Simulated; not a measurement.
**Nb₂C (P-3m1, No. 164, 3 atoms in the cell; start mp-2318)**

The numbers are results of PBE (plane waves, PAW), not measurements.

Settings: plane-wave cutoff 500 eV, 18×18×8 k mesh (along the axes of the cell as run), Fermi–Dirac smearing 0.05 eV, no spin polarisation, scalar-relativistic PAW data made under PBE.

Cell (relaxed at this level):

Space group P-3m1 (No. 164); a = b = 3.1377 Å, c = 4.9879 Å, α = β = 90.00°, γ = 120.00°

```tsv
atom	site	symmetry	x	y	z
Nb	2d	3m.	0.3333	0.6667	0.2495
C	1a	-3m.	0.0000	0.0000	0.0000
```

```json
{
  "band_gap": "none"
}
```

Note: the relaxation could not lower the start's symmetry, so the cell can be a saddle point above a distorted one.

Spin–orbit coupling is not included.

Computed values are for the static lattice.

The result took about 80 core-seconds (a rough figure).

A start named mp-… is a Materials Project structure, which need not be a measured phase.

The program is a first-principles code.
